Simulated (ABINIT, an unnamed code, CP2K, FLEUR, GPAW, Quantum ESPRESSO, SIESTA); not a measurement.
**Os (P1, 4 atoms in the cell) computed with different codes at matched settings**

Self-consistent single point, at a second geometry (lattice scaled by 0.98). First geometry:

```yaml
crystal:
  lattice:
    - [2.72300, 0.00000, 0.00000]
    - [-1.36150, 2.35819, 0.00000]
    - [0.00000, 0.00000, 8.76128]
  atoms:
    - { symbol: Os, position: [0.01802, 0.99857, 0.99969] }
    - { symbol: Os, position: [0.99018, 0.00573, 0.50599] }
    - { symbol: Os, position: [0.32346, 0.65794, 0.24801] }
    - { symbol: Os, position: [0.66834, 0.33776, 0.74630] }
```

Shared settings, as the unnamed code writes them: kpoints.mp_grid.grid = 7 7 2; scf.occupations.method = gaussian; scf.occupations.width = 0.1 eV. Potentials and cutoffs stand in the table.

```
code                                                                                                                                model  ΔF from the first geometry (meV/atom)  pressure (GPa)  largest force (eV/Å)           cutoff
----------------  -----------------------------------------------------------------------------------------------------------------------  -------------------------------------  --------------  --------------------  ---------------
GPAW                                                                                         PBE, GPAW PAW datasets PBE (gpaw-data 1.0.1)                                  103.8           35.59                 1.617           600 eV
FLEUR                                                                        PBE, all-electron FLAPW (FLEUR), scalar-relativistic valence                                      –               –                 1.682  Kmax 4.5 1/bohr
CP2K                                                              PBE, GPW, DZVP-MOLOPT-SR-GTH basis, GTH-PBE potentials (GTH_POTENTIALS)                                   94.9           34.15                 1.631      grid 500 Ry
ABINIT                                                                                                        PBE, PAW (JTH v2.0 PBE PAW)                                  119.5           39.16                 1.661            20 Ha
unnamed                                                                                                                    PBE, PAW files                                  117.3           38.43                 1.647          default
Quantum ESPRESSO                                                                           PBE, GBRV 1.5 ultrasoft (PBE) pseudopotentials                                  115.7           38.20                 1.650            40 Ry
SIESTA            GGA PBE, numerical atomic orbitals TZP, PseudoDojo PBE standard norm-conserving potentials (rewritten from UPF to PSML)                                  105.4           37.01                 1.984      grid 400 Ry
```

Size of the force on each atom (eV/Å): Sizes of forces hide their directions.

```
code                Os1    Os2    Os3    Os4
----------------  -----  -----  -----  -----
GPAW              0.487  1.617  0.583  1.222
FLEUR             0.500  1.682  0.613  1.275
CP2K              0.495  1.631  0.588  1.239
ABINIT            0.493  1.661  0.602  1.255
unnamed           0.494  1.647  0.597  1.246
Quantum ESPRESSO  0.494  1.650  0.598  1.249
SIESTA            0.574  1.984  0.768  1.541
```

A dash marks a value that a program does not give, or that is left out as unsure.

On the unnamed code's run: spin-orbit coupling is off. Spin polarisation is off.

The spread over the programs that give each value: ΔF from the first geometry within 24.6 meV/atom; pressure within 5.01 GPa; largest force within 0.367 eV/Å.

CP2K and SIESTA use small atom-centred bases, whose incompleteness enters pressures, forces and empty levels differently from a plane-wave cutoff. FLEUR treats all electrons, but the usual bases taken here (sphere radii, linearisation, local orbitals, empty states) were not tested for convergence, so the values are no reference for the others. The unnamed code's pressure is given at a fixed set of plane waves, as the other plane-wave codes print theirs; with its correction for the finite basis it is 38.59 GPa. In the pressure, GPAW (by 2.72), CP2K (by 4.17) and SIESTA (by 1.30) lie more than 1 GPa from the median of the plane-wave programs. In the force vectors, SIESTA (by 0.337) lies more than 0.08 eV/Å from the median of the plane-wave programs.

The shared mesh is coarse (it stands for a supercell whose shortest vector is 17 Å), so the values are not converged in it.

The starting cell was generated: these elements placed on a structure prototype, without a prior relaxation; it need not be a known phase or ordering of this composition. Its atoms were displaced at random from the sites of space group no. 194. For this run, on top of that: lattice scaled by 0.98.

Left out of this page: Elk (not drawn, or without a comparable value).

Keys are those of the unnamed code.
